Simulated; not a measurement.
# Response to strain in SnO

Take SnO in the litharge type structure (space group P4/nmm, No. 129; layered, stacked along the Cartesian z axis) as the base.

```xyz
4
Lattice="3.7934 0.0000 0.0000 0.0000 3.7934 0.0000 0.0000 0.0000 4.7643" Properties=species:S:1:pos:R:3 pbc="T T T"
Sn     1.8967     0.0000     1.1462
Sn     0.0000     1.8967     3.6181
O      0.0000     0.0000     0.0000
O      1.8967     1.8967     0.0000
```

Cartesian axes are those of the cell as printed.

Strains are applied to the cell and any free atomic positions relax; under biaxial strain the out-of-plane vector relaxes too.

Calculations: Kohn–Sham DFT with the r2SCAN+rVV10 functional, run with PAW and 500 eV plane waves, spin-orbit coupling left out.

Candidates:
(a) uniaxial strain ε_yy = +4.26 %
(b) biaxial strain +1.21 %, plane normal [001]
(c) biaxial strain −0.73 %, plane normal [001]
(d) isotropic strain +5.69 %

For the base:

The band gap is nearly closed, at about 0.01 eV.

Problem. Order them by band gap, lowest first.

Solution. (c) biaxial strain −0.73 %, plane normal [001] (zero), (b) biaxial strain +1.21 %, plane normal [001] (0.23 eV), (a) uniaxial strain ε_yy = +4.26 % (0.44 eV), (d) isotropic strain +5.69 % (1.32 eV)

The mesh was chosen for an insulator and is coarse for the gapless case. Stability against distortions to lower symmetry was not tested. Competing phases were not computed, and the real material may leave this structure well within this range. The final runs are not spin-polarised. A zero or small gap at this level can be the functional's error rather than a property of the material.
